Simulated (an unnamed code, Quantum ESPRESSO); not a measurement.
An unnamed-code input for a self-consistent single point of HfGeS (P4/nmm, 6 atoms in the cell) (DFT, LDA (PW92), plane waves, PAW files made with PBE):

Unnamed-code input:
```yaml
# HfGeS
crystal:
  lattice:
    - [3.59488500, 0.00000000, 0.00000000]
    - [0.00000000, 3.59488500, 0.00000000]
    - [0.00000000, 0.00000000, 7.89409100]
  atoms:
    - { symbol: Hf, position: [0.00000000, 0.50000000, 0.72619000] }
    - { symbol: Hf, position: [0.50000000, 0.00000000, 0.27381000] }
    - { symbol: Ge, position: [0.50000000, 0.50000000, 0.00000000] }
    - { symbol: Ge, position: [0.00000000, 0.00000000, 0.00000000] }
    - { symbol: S, position: [0.00000000, 0.50000000, 0.37986000] }
    - { symbol: S, position: [0.50000000, 0.00000000, 0.62014000] }
basis:
  ecutwfc: 420.0
kpoints:
  mp_grid:
    grid: [7, 7, 4]
hamiltonian:
  xc: lda
  pseudopotentials:
    paw: { folder: ./paw }
    kind: paw
scf:
  occupations:
    method: fermi_dirac
    width: 0.05
output:
  forces: true
  eigenvalues: true
  stress: true
```

Question: Write the same calculation as an input for Quantum ESPRESSO.

Answer: This is the input that was run; spellings and numerical settings could be chosen otherwise.

```fortran
&CONTROL
   calculation = 'scf'
   prefix = 'HfGeS'
   outdir = './tmp/'
   pseudo_dir = './'
   verbosity = 'high'
   tprnfor = .true.
   tstress = .true.
/
&SYSTEM
   ibrav = 0
   nat = 6
   ntyp = 3
   ecutwfc = 80
   occupations = 'smearing'
   smearing = 'fermi-dirac'
   degauss = 0.0036749
/
&ELECTRONS
   conv_thr = 1.0d-10
/
ATOMIC_SPECIES
Hf   178.4900  Hf.upf
Ge    72.6300  Ge.upf
S     32.0600  S.upf
ATOMIC_POSITIONS {angstrom}
Hf    0.0000000000    1.7974425000    5.7326099433
Hf    1.7974425000    0.0000000000    2.1614810567
Ge    1.7974425000    1.7974425000    0.0000000000
Ge    0.0000000000    0.0000000000    0.0000000000
S     0.0000000000    1.7974425000    2.9986494073
S     1.7974425000    0.0000000000    4.8954415927
K_POINTS {automatic}
7 7 4  0 0 0
CELL_PARAMETERS {angstrom}
   3.5948850000     0.0000000000     0.0000000000
   0.0000000000     3.5948850000     0.0000000000
   0.0000000000     0.0000000000     7.8940910000
```

Basis settings and potentials, where a program has them, do not carry over. This input uses DFT, LDA (PW92), plane waves, PseudoDojo standard norm-conserving (LDA) pseudopotentials. LDA parametrisations can differ slightly between programs.

The starting cell comes from a database of computed structures (which also holds hypothetical and non-ambient phases and stackings), without a prior relaxation at this level. Its lattice was rescaled by a random factor within 2.5 % of one.
